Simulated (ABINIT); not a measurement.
## Short convergence ladders for MgB2 (P6mm, 3 atoms in the cell)

```xyz
3
Lattice="1.5527 -2.6894 0.0000 1.5527 2.6894 0.0000 0.0000 0.0000 3.5376" Properties=species:S:1:pos:R:3 pbc="T T T"
Mg     0.0000     0.0000     0.0500
B      1.5527     0.8965     1.7688
B      1.5527    -0.8965     1.7688
```

Base method: PBEsol, PAW (JTH v2.0 PBE PAW, files made for PBE) (plane waves; ABINIT 10.0.3).

Base settings: pseudos = [Mg.GGA_PBE-JTH.xml, B.GGA_PBE-JTH.xml]; ecut = 40 Ry; pawecutdg = 80 Ry; ixc = -116133; occopt = 3; tsmear = 0.1 eV; ngkpt = 6 6 5; nshiftk = 1; shiftk = 0 0 0; potentials = JTH v2.0 PBE PAW.

The count of work is k-points × plane waves × bands × iterations; it is no time. Core times come from one kind of shared machine, to one figure; runs under 30 s give none.

**Shifted k-point meshes**

In this ladder: shiftk = 0.5 0.5 0.5.

Only quantities that move along the ladder and can be compared are tabulated.

These are the values that this program gave, and no reference: the one-centre exchange-correlation terms come from a truncated expansion.

```tsv
ngkpt	free energy less the last step's (meV/atom)	pressure (GPa)	largest difference of a force vector from the last step's (eV/Å)	count of work / last	core time / last (rough)
2 2 2	-263.89	-6.49	0.045	0.0032	–
3 3 3	-20.69	-5.25	0.016	0.014	–
5 5 4	0.67	-5.57	0.010	0.029	–
7 7 5	5.60	-5.59	0.004	0.084	–
9 9 7	-0.76	-5.61	0.001	0.18	0.2
11 11 8	0.35	-5.58	0.001	0.23	0.2
13 13 10	-0.28	-5.58	0.000	0.43	0.4
16 16 12	0.05	-5.57	0.000	0.76	0.8
17 17 13	0.00	-5.58	0.000	1.0	1
```

Coarsest ngkpt that holds the pressure within 0.1 GPa of the last step, with all finer ones: 5 5 4, at 0.029 of the last step's count of work; the step before is off by 0.33 GPa.

Coarsest ngkpt that holds the forces within 0.005 eV/Å of the last step, with all finer ones: 7 7 5, at 0.084 of the last step's count of work; the step before is off by 0.010 eV/Å.

Coarsest ngkpt that holds the free energy within 2 meV/atom of the last step, with all finer ones: 9 9 7, at 0.18 of the last step's count of work and about 0.2 of the last step's time; the step before is off by 5.6 meV/atom.

**The k-point mesh at a smearing width of 0.3 eV**

In this ladder: tsmear = 0.3 eV.

Only quantities that move along the ladder and can be compared are tabulated.

These are the values that this program gave, and no reference: the one-centre exchange-correlation terms come from a truncated expansion.

```tsv
ngkpt	free energy less the last step's (meV/atom)	pressure (GPa)	count of work / last	core time / last (rough)
4 4 3	34.42	-5.28	0.013	–
5 5 4	2.03	-5.51	0.024	–
6 6 5	-0.78	-5.37	0.034	–
8 8 6	-0.37	-5.32	0.065	–
9 9 7	0.35	-5.32	0.085	–
11 11 8	0.10	-5.34	0.14	0.1
13 13 10	0.02	-5.34	0.21	0.2
20 20 15	0.00	-5.34	0.58	0.4
24 24 18	0.00	-5.34	1.0	1
```

Coarsest ngkpt that holds the pressure within 0.1 GPa of the last step, with all finer ones: 6 6 5, at 0.034 of the last step's count of work; the step before is off by 0.18 GPa.

Coarsest ngkpt that holds the free energy within 0.5 meV/atom of the last step, with all finer ones: 8 8 6, at 0.065 of the last step's count of work; the step before is off by 0.78 meV/atom.

**The width of Methfessel-Paxton smearing**

In this ladder: occopt = 6; ngkpt = 10 10 8.

Narrow widths need finer meshes than wide ones, so the last steps can hold mesh noise.

Only quantities that move along the ladder and can be compared are tabulated; pressure and forces are left out, as mesh noise rules them at narrow widths.

These are the values that this program gave, and no reference: the one-centre exchange-correlation terms come from a truncated expansion.

```csv
tsmear,free energy less the last step's (meV/atom)
1 eV,-2.02
0.5 eV,-0.49
0.3 eV,-0.12
0.2 eV,0.09
0.1 eV,0.01
0.05 eV,0.00
```

Widest tsmear that holds the free energy within 1 meV/atom of the last step, with all finer ones: 0.5 eV; the step before is off by 2.0 meV/atom.

On the base run: the starting cell has typed, rounded lattice constants, without a prior relaxation at this level. Its lattice was rescaled by up to half a per cent. One atom was moved a little off its site on purpose. The potentials were made for another functional than the one used. In the base run, with a pressure of about -5 GPa the cell is away from its equilibrium volume at this level. Without a gap this mesh is coarse (it stands for a supercell whose shortest vector is 18 Å).

Left out of this page: 2 runs of the series with a known weakness of the program.
